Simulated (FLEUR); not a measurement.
Input and output of a self-consistent single point for LiBr (Fm-3m, 2 atoms in the cell) (FLEUR).

Method of the run: FLEUR with PBEsol, all-electron FLAPW (FLEUR), scalar-relativistic valence.

```yaml
crystal:
  lattice:
    - [0.00000, 2.75999, 2.75999]
    - [2.75999, 0.00000, 2.75999]
    - [2.75999, 2.75999, 0.00000]
  atoms:
    - { symbol: Li, position: [0.00000, 0.00000, 0.00000] }
    - { symbol: Br, position: [0.50000, 0.50000, 0.50000] }
```

Reference input (self-consistent single point, DFT, PBE, all-electron FLAPW (FLEUR), scalar-relativistic valence): Kmax = 4.6 1/bohr; GmaxXC = 13.8 1/bohr; xcFunctional = pbe; jspins = 1; l_soc = F; mode = hist; fermiSmearingEnergy = 0.00073499 Htr; mesh (inpgen div1-3) = 10 10 10; inpgen gamma flag = true; Gmax = 13.8 1/bohr; numbands = 0; maxIterBroyd = 15. This run's input differs from it in these lines:

```diff
@@ -14,2 +14,3 @@
 &comp jspins=1 /
+&exco xctyp='PBEs' /
 &kpt div1=10 div2=10 div3=10 gamma=t /
@@ -26,3 +27,3 @@
       <coreElectrons ctail="T" frcor="F" kcrel="0" coretail_lmax="0"/>
-      <xcFunctional name="pbe" relativisticCorrections="F"/>
+      <xcFunctional name="PBEs" relativisticCorrections="F"/>
       <magnetism jspins="1"/>
```

The program printed (abridged):

```
 Iteration:     1   Distance:       2.47648044 me/bohr^3
 Iteration:     2   Distance:       2.30092041 me/bohr^3
 Iteration:     3   Distance:       1.02212607 me/bohr^3
 Iteration:     4   Distance:       0.38966318 me/bohr^3
 Iteration:     5   Distance:       0.34583575 me/bohr^3
   [... 4 lines left out ...]
 Iteration:    10   Distance:       0.00054295 me/bohr^3
 Iteration:    11   Distance:       0.00010935 me/bohr^3
 Iteration:    12   Distance:       0.00011155 me/bohr^3
 Iteration:    13   Distance:       0.00000181 me/bohr^3
 Run finished successfully
 Stop message:
   Structural relaxation: Done

[file out, last iteration]
             iter=     14
[...]
          total density-effective poten   -4.1943362514E+03
          total charge density-energy d   -9.2390645124E+01
 Updated energy parameters for spin:           1
[...]
 fermi energy and band-weighting factors:

[...]
FERMIE:
          first approx. to ef    (T=0)  :   0.061546 htr   (energy of the highest occ. eigenvalue)
          number of occ. states  (T=0)  :        188
          first approx. to seigv (T=0)  :  -0.750868 htr
          sum of weights of occ. states :   4.000000
          sum of semicore charge        :   0.000000 e
FERHIS:  Fermi-Energy by histogram:
          bandgap                     :   0.180194 htr
   [... lines left out ...]
          charge neutrality (T=0)     :   0.000000    (zero if the highest occ. eigenvalue is "entirely" occupied)
 Direct bandgap for spin            1 :   0.18030704407460296       Htr
 ---->    free energy=                     -2612.5072494833 htr
   [... lines left out ...]
      extrapolation for T->0
 ---->    total electron energy=           -2612.5072494833 htr
 ***** TOTAL FORCES ON ATOMS *****
 TOTAL FORCE FOR ATOM TYPE=  1  X=  0.000   Y=  0.000   Z=  0.000
                       FX_TOT= 0.000000 FY_TOT= 0.000000 FZ_TOT= 0.000000
 TOTAL FORCE FOR ATOM TYPE=  2  X=  5.216   Y=  5.216   Z=  5.216
                       FX_TOT= 0.000000 FY_TOT= 0.000000 FZ_TOT= 0.000000
 Structural relaxation: Done
```

The run converged in 13 iterations. FLEUR gives forces in its relaxation mode, with a further iteration, so its stop message speaks of a relaxation. Against the reference run the gap on the mesh goes from 5.081 to 4.903 eV.

The starting cell comes from a database of computed structures (which also holds hypothetical and non-ambient phases and stackings), without a prior relaxation at this level. Its lattice was rescaled by a random factor within 2.5 % of one. Values depend on the basis (sphere radii, cutoffs, local orbitals), which need not be converged.

Cost on one core of a shared machine: roughly 60 s.
